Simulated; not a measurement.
Bare Cu wire along [110], 7 atoms a period

These are PBE (plane waves to 420 eV, PAW) values and carry that method's errors. Mesh 1×1×24. No spin polarisation. It repeats along c; a and b span vacuum. An idealised model, cut from the bulk lattice. Only distortions within the start's symmetry and period were free. Buckling under compression is shut out by symmetry and the short period.

| Property | Result |
|---|---|
| period along the axis (7 atoms) | 2.465 Å |
| largest distance between nuclei across the axis | 4.97 Å |
| energy over the bulk Cu | +732 meV/atom |
| PBE gap | none (under 0.01 eV) |
| crossings of the Fermi level between Γ and the zone edge (49 points) | 6, each for both spins (ideal conductance 6 × 2e²/h) |
| work function (PBE) | 4.58 eV |
| axial stiffness dF/dε | 82 nN |

```yaml
crystal:
  lattice:
    - [16.50000, 0.00000, 0.00000]
    - [0.00000, 15.00000, 0.00000]
    - [0.00000, 0.00000, 2.46473]
  atoms:
    - { symbol: Cu, position: [0.34943, 0.50000, 0.00000] }
    - { symbol: Cu, position: [0.42436, 0.38006, 0.50000] }
    - { symbol: Cu, position: [0.42436, 0.61994, 0.50000] }
    - { symbol: Cu, position: [0.50000, 0.50000, 0.00000] }
    - { symbol: Cu, position: [0.57564, 0.38006, 0.50000] }
    - { symbol: Cu, position: [0.57564, 0.61994, 0.50000] }
    - { symbol: Cu, position: [0.65057, 0.50000, 0.00000] }
```
